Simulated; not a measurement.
Consider this model of liquid or glassy (it is in mid-quench) Si$_{40}$O$_{20}$. The frame is taken from the quench, at a set temperature of 2320 K (mean kinetic temperature of the ramp that ends there 2485 K), run with the CHGNet potential and a short-range wall. O atoms were pushed apart under 1.9 Å during the dynamics, to hinder bonds among them. The volume is set by the preparation, not predicted. It is a model cell: composition and starting density were chosen by hand, and all elements were melted together. Formal charges leave 120 electrons over. Levels lie close to the Fermi energy in this frame, and no moments were tried. The stretch lasted under a few ps.

```yaml
crystal:
  lattice:
    - [10.35762, 0.00000, 0.00000]
    - [0.00000, 10.35762, 0.00000]
    - [0.00000, 0.00000, 10.35762]
  atoms:
    - { symbol: Si, position: [0.70268, 0.99562, 0.26387] }
    - { symbol: Si, position: [0.62205, 0.78173, 0.84201] }
    - { symbol: Si, position: [0.96357, 0.75379, 0.70362] }
    - { symbol: Si, position: [0.33600, 0.45499, 0.94828] }
    - { symbol: Si, position: [0.45545, 0.55546, 0.54221] }
    - { symbol: Si, position: [0.12392, 0.14409, 0.77453] }
    - { symbol: Si, position: [0.77429, 0.93094, 0.71920] }
    - { symbol: Si, position: [0.94915, 0.75085, 0.50183] }
    - { symbol: Si, position: [0.23156, 0.23700, 0.63174] }
    - { symbol: Si, position: [0.94449, 0.48628, 0.74764] }
    - { symbol: Si, position: [0.04033, 0.00026, 0.37792] }
    - { symbol: Si, position: [0.44843, 0.98172, 0.43987] }
    - { symbol: Si, position: [0.46249, 0.24343, 0.79314] }
    - { symbol: Si, position: [0.94825, 0.74971, 0.93492] }
    - { symbol: Si, position: [0.15394, 0.76002, 0.31718] }
    - { symbol: Si, position: [0.75021, 0.20387, 0.71145] }
    - { symbol: Si, position: [0.14402, 0.18712, 0.42605] }
    - { symbol: Si, position: [0.44458, 0.60844, 0.26878] }
    - { symbol: Si, position: [0.19360, 0.54384, 0.25833] }
    - { symbol: Si, position: [0.19016, 0.87712, 0.14035] }
    - { symbol: Si, position: [0.33878, 0.77213, 0.93114] }
    - { symbol: Si, position: [0.72136, 0.19288, 0.94048] }
    - { symbol: Si, position: [0.90043, 0.03836, 0.86373] }
    - { symbol: Si, position: [0.77331, 0.37393, 0.02771] }
    - { symbol: Si, position: [0.89879, 0.47714, 0.21996] }
    - { symbol: Si, position: [0.96698, 0.26495, 0.14712] }
    - { symbol: Si, position: [0.78789, 0.02682, 0.52446] }
    - { symbol: Si, position: [0.24629, 0.79000, 0.66180] }
    - { symbol: Si, position: [0.37394, 0.27754, 0.40547] }
    - { symbol: Si, position: [0.03813, 0.70758, 0.14525] }
    - { symbol: Si, position: [0.87587, 0.14821, 0.32230] }
    - { symbol: Si, position: [0.16716, 0.94795, 0.54851] }
    - { symbol: Si, position: [0.50477, 0.37848, 0.26109] }
    - { symbol: Si, position: [0.22289, 0.15987, 0.00507] }
    - { symbol: Si, position: [0.81043, 0.24463, 0.49988] }
    - { symbol: Si, position: [0.06327, 0.43748, 0.44267] }
    - { symbol: Si, position: [0.81304, 0.72679, 0.13059] }
    - { symbol: Si, position: [0.73890, 0.60076, 0.32056] }
    - { symbol: Si, position: [0.61943, 0.50155, 0.79847] }
    - { symbol: Si, position: [0.58627, 0.50419, 0.09127] }
    - { symbol: O, position: [0.29945, 0.61661, 0.92173] }
    - { symbol: O, position: [0.33150, 0.85738, 0.06325] }
    - { symbol: O, position: [0.74307, 0.74548, 0.99295] }
    - { symbol: O, position: [0.30249, 0.84024, 0.79188] }
    - { symbol: O, position: [0.95939, 0.92224, 0.95533] }
    - { symbol: O, position: [0.47748, 0.41741, 0.01767] }
    - { symbol: O, position: [0.49645, 0.77861, 0.91525] }
    - { symbol: O, position: [0.03166, 0.52184, 0.58497] }
    - { symbol: O, position: [0.39873, 0.20312, 0.64059] }
    - { symbol: O, position: [0.30916, 0.65811, 0.61484] }
    - { symbol: O, position: [0.78917, 0.88568, 0.20275] }
    - { symbol: O, position: [0.56999, 0.61202, 0.70401] }
    - { symbol: O, position: [0.21759, 0.05099, 0.68937] }
    - { symbol: O, position: [0.39587, 0.11683, 0.35652] }
    - { symbol: O, position: [0.56183, 0.36001, 0.76606] }
    - { symbol: O, position: [0.16387, 0.02510, 0.11628] }
    - { symbol: O, position: [0.57491, 0.91311, 0.36156] }
    - { symbol: O, position: [0.14051, 0.28784, 0.10219] }
    - { symbol: O, position: [0.82857, 0.68219, 0.42258] }
    - { symbol: O, position: [0.35104, 0.36716, 0.82524] }
```

These are PBE, scalar-relativistic without spin-orbit coupling (plane waves to 420 eV, PAW) values and carry that method's errors. Sampling: the zone centre alone; Fermi-Dirac width 0.1 eV; no spin polarisation. One k-point is coarse where levels lie close to the Fermi energy, as here: forces can move by some tenths of an eV/Å on a denser mesh.

**Question.** What static pressure (without the ions' kinetic part) does the frame have on this sampling and cutoff?

**Answer.** 0.69 GPa

**Question.** List the forces that the calculation returns.

**Answer.** 
```tsv
atom	Fx	Fy	Fz
Si1	-1.41	-0.23	1.52
Si2	4.92	-0.91	-1.35
Si3	0.05	-0.07	3.46
Si4	-1.14	1.52	2.06
Si5	-1.56	1.17	0.59
Si6	-3.97	-0.54	5.43
Si7	-0.27	-0.95	0.20
Si8	-0.22	0.33	-4.14
Si9	2.87	0.82	-3.19
Si10	0.23	0.83	-1.49
Si11	-0.70	-1.41	-0.44
Si12	0.03	0.53	-0.86
Si13	-1.39	-1.50	-0.11
Si14	0.31	1.75	-0.44
Si15	0.33	1.09	3.76
Si16	0.18	-0.41	-0.57
Si17	0.60	2.90	0.45
Si18	0.56	-0.46	0.31
Si19	-0.21	-0.33	-0.35
Si20	0.68	-0.04	-0.59
Si21	1.15	-0.99	-0.38
Si22	-0.02	-2.54	-0.70
Si23	0.47	1.45	0.17
Si24	1.46	2.22	1.33
Si25	1.15	-0.99	-0.02
Si26	1.36	1.22	-1.03
Si27	0.07	-0.46	-0.42
Si28	-1.19	-2.39	-1.68
Si29	-0.90	-1.07	-0.34
Si30	-0.39	-1.45	-1.56
Si31	0.40	-0.66	-1.41
Si32	0.49	1.21	0.01
Si33	0.29	0.11	1.13
Si34	-1.49	0.34	2.16
Si35	-0.56	2.00	1.50
Si36	-0.42	-0.29	0.30
Si37	-1.37	1.66	3.68
Si38	-0.78	-0.28	-1.10
Si39	2.52	-0.56	1.46
Si40	1.46	0.87	0.77
O41	0.46	-0.47	0.33
O42	-0.77	-0.97	-0.68
O43	-0.30	0.26	-2.91
O44	0.30	0.65	3.36
O45	-0.03	-1.75	0.11
O46	-1.74	-0.06	-1.28
O47	-2.41	0.14	1.83
O48	-0.63	-1.35	0.23
O49	-0.58	0.99	0.90
O50	1.62	-1.25	-1.14
O51	0.54	-2.14	-1.17
O52	-1.24	1.11	-1.70
O53	-0.35	-1.75	-1.85
O54	1.50	-0.74	1.05
O55	2.31	1.07	-1.53
O56	0.00	2.97	-1.23
O57	0.02	1.73	-0.77
O58	-1.10	-1.95	-1.22
O59	0.46	0.60	1.26
O60	-1.67	-0.60	-1.69
```
(forces in eV/Å)
